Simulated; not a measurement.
A calculation on TiH2 (I4/mmm, No. 139, 3 atoms in the cell; start mp-24726; the low-temperature tetragonal phase, a distorted form of the cubic fluorite-type one) returned lattice constant a 3.170 Å, lattice parameter c 4.170 Å, equilibrium volume per atom 6.98 Å³/atom.

Task: Which level of theory produced these numbers?
A. PBE-D4
B. PBE
C. LDA
D. PBE-D3(BJ)

Result: A, PBE-D4

The others give: LDA 3.149 Å, 4.114 Å, 6.80 Å³/atom; PBE 3.198 Å, 4.218 Å, 7.19 Å³/atom; PBE-D3(BJ) 3.162 Å, 4.121 Å, 6.87 Å³/atom.

Unless a cell is named, each level is at its own relaxed cell (LDA 6.80, PBE 7.19, PBE-D3(BJ) 6.87, PBE-D4 6.98 Å³/atom).

Caveats: the relaxation could not lower the start's symmetry, so the cell can be a saddle point above a distorted one (LDA, PBE, PBE-D3(BJ), PBE-D4). The program's density-functional and Hartree–Fock values are scalar-relativistic unless marked +SOC, with PAW data made under PBE.

A start named mp-… is a Materials Project structure, which need not be a measured phase.
